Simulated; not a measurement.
Take GaSb in the zinc blende structure (space group F-43m, No. 216; a = 6.2141 Å) as the base.

The values are results of an electronic-structure code, PBE, PAW, cutoff 420 eV, spin-orbit coupling left out, earlier PAW set, not measurements.

Base values:

| Property | Result |
|---|---|
| Gap character | absent |

Perturbation: the cell is scaled by 0.9427 in all directions; the atoms relax in the strained cell.

Task: Predict the new hole mass and gap character.

Result: The hole mass (degenerate bands, along [100]) amounts to 0.051, 0.22, 0.22 mₑ (at Γ); the gap character changes from absent to indirect, Γ → Γ–X (86 % along).

Spin-orbit coupling, missing from the scalar runs, can matter with Sb. Effective masses come from finite differences of ±0.01 Å⁻¹. Whether these cells are dynamically stable was not tested. All final runs are without spin polarisation.
